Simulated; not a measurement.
Band offsets of GaAs less GaP at a (11-20) junction, both in the wurtzite type (GaP and GaAs held in this type, which need not be the stable form) on the lattice of GaP, plain interfaces, from a 7/7 superlattice relaxed at PBE. Every level ran on that geometry; hybrids on coarser meshes.

Levels used, each named beside its values: PBE (plane waves to 420 eV, PAW); HSE06 (plane waves to 420 eV, PAW). Geometries and values that name no level are of the first. Spin–orbit coupling is left out; PBE gaps are too small against experiment. Its k-point mesh 5×5×1, Fermi–Dirac width 0.01 eV. HSE06 ran on meshes of its own (3×3×5, 3×3×1); its edges and gaps are taken over the mesh and over extra points off it, mostly where PBE has its edges.

```tsv
level	valence offset (eV)	conduction offset (eV)	alignment
PBE	+0.50	–	–
HSE06 edges, PBE line-up	?	?	?
HSE06	?	?	–
```

Task: Complete the blanks.

Result: 
- HSE06 edges, PBE line-up, valence offset (eV): +0.57
- HSE06 edges, PBE line-up, conduction offset (eV): -0.65
- HSE06 edges, PBE line-up, alignment: type I
- HSE06, valence offset (eV): +0.61
- HSE06, conduction offset (eV): -0.60

Against the last row, PBE's valence offset differs by -0.11 eV (PBE less that row).
